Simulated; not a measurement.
## SnO: biaxial strain −1.13 %, plane normal [001], relaxed out of plane

The parent structure is SnO (space group P4/nmm, No. 129; a = 3.767 Å, c = 4.557 Å; layered, stacked along the Cartesian z axis; relaxed with 0.1 eV smearing). Axes: x, y, z lie along a, b, c of the conventional cell.

Modification: biaxial strain −1.13 %, plane normal [001], relaxed out of plane (Cartesian); in-plane vectors clamped, the third vector and the atoms free.

Calculations: PBEsol-D3(BJ) (PAW; 420 eV plane waves; no SOC), earlier PAW set. Settings: 15×15×13 k-points, 0.1 eV Fermi–Dirac smearing.

| quantity | base | changed | shift |
|---|---|---|---|
| volume per atom | 16.17 Å³ | 15.91 Å³ | -0.26 Å³ |
| space group | P4/nmm (No. 129) | P4/nmm (No. 129) | – |
| shortest interatomic distance | 2.210 Å | 2.200 Å | -0.010 Å |
| band gap | zero | zero | – |
| out-of-plane strain | – | +0.66 % | – |
| mean in-plane stress (compression positive) | – | +2.1 GPa | – |

Cost of the whole job for the changed cell (relaxation, final SCF and bands): about 2.6 core-minutes (a rough figure).

Stability against distortions was not tested. The final runs are not spin-polarised. The zero or small gap of SnO can change with the level of theory.
